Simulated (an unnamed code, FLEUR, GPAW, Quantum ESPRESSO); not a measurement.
One structure in several programs: NiB2W2 (Immm, 5 atoms in the cell)

Self-consistent single point, at a second geometry (lattice scaled by 0.98). First geometry:

```
CELL_PARAMETERS angstrom
     -1.57135     2.23844     3.47838
      1.57135    -2.23844     3.47838
      1.57135     2.23844    -3.47838
ATOMIC_POSITIONS crystal
  Ni 0.00000 0.00000 0.00000
  B  0.70381 0.50000 0.20381
  B  0.29619 0.50000 0.79619
  W  0.70059 0.20059 0.50000
  W  0.29941 0.79941 0.50000
```

Shared settings, as the unnamed code writes them: kpoints.mp_grid.grid = 8 8 8; scf.occupations.method = fermi_dirac; scf.occupations.width = 0.1 eV. Potentials and cutoffs stand in the table.

```csv
code,model,ΔF from the first geometry (meV/atom),largest force (eV/Å),cutoff
unnamed code,"LDA (PW92), PAW files made with PBE",71.7,0.422,default
Quantum ESPRESSO,"LDA (PZ), GBRV 1.5 ultrasoft (LDA) pseudopotentials",75.8,0.446,50 Ry
GPAW,"LDA (Perdew-Wang 92), GPAW PAW datasets LDA (gpaw-data 1.0.1)",70.7,0.350,950 eV
FLEUR,"LDA (Perdew-Zunger), all-electron FLAPW (FLEUR), scalar-relativistic valence",76.0,0.466,Kmax 4.1 1/bohr
```

For Quantum ESPRESSO (by 0.4 GPa) the energy change implies a higher mean pressure, against the two pressures, than for the other programs: a sign of finite-basis (Pulay) stress.

Size of the force on each atom (eV/Å): Sizes of forces hide their directions.

```tsv
code	Ni1	B2	B3	W4	W5
unnamed code	0.000	0.183	0.183	0.422	0.422
Quantum ESPRESSO	0.000	0.192	0.192	0.446	0.446
GPAW	0.000	0.124	0.124	0.350	0.350
FLEUR	0.000	0.212	0.212	0.466	0.466
```

On the unnamed code's run: spin-orbit coupling is off. Spin polarisation is off.

The spread over the programs that give each value: ΔF from the first geometry within 5.3 meV/atom; largest force within 0.116 eV/Å.

FLEUR treats all electrons, but the usual bases taken here (sphere radii, linearisation, local orbitals, empty states) were not tested for convergence, so the values are no reference for the others. The same LDA comes in different parametrisations, which differ slightly.

The starting cell comes from a database of computed structures (which also holds hypothetical and non-ambient phases and stackings), without a prior relaxation at this level. Its lattice was rescaled by a random factor within 2.5 % of one. For this run, on top of that: lattice scaled by 0.98.

Left out of this page: SIESTA (unsound by tests on forces, stress, charge or solver warnings).

Keys are those of the unnamed code.
